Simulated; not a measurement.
The starting structures come from a database of crystals and need not be the phases stable at ambient conditions.

By LDA and PBEsol, the system below comes out a metal.

Data:

```yaml
crystal:
  lattice:
    - [4.21861, 0.00000, 0.00000]
    - [-2.10931, 3.65343, 0.00000]
    - [2.10931, 1.21781, 1.72224]
  atoms:
    - { symbol: Si, position: [0.00000, 0.50000, 0.50000] }
    - { symbol: Rh, position: [0.00000, 0.00000, 0.00000] }
```

Space group of this cell: Pm-3m, CsCl type. The cell is taken as given; by PBEsol its mean pressure is -7.9 GPa.

G/A is the ballistic conductance per cross-sectional area of the perfect crystal, without scattering. The current runs along the normal of the first two printed vectors, the (111) plane. All runs by the program, plane waves and PAW, without spin-orbit coupling; the base is PBEsol.

```
run                                                      mean pressure (GPa)  G/A, both spins (10¹⁵ S/m²)
-------------------------------------------------------  -------------------  ---------------------------
base                                                                    -7.9                         1.16
all lengths scaled by 0.98                                               6.1                         1.19
all lengths scaled by 1.02                                             -18.0                            ?
lda in place of pbesol                                                 -11.9                         1.16
lengths across the current scaled by 0.98, ions clamped                  1.1                         1.16
lengths across the current scaled by 1.02, ions clamped                -14.9                         1.15
lengths along the current scaled by 0.97, ions clamped                  -1.2                         1.16
lengths along the current scaled by 1.03, ions clamped                 -13.2                            ?
```

### Question
Complete the blanks.

### Answer

- all lengths scaled by 1.02, G/A, both spins (10¹⁵ S/m²): 1.13
- lengths along the current scaled by 1.03, ions clamped, G/A, both spins (10¹⁵ S/m²): 1.14
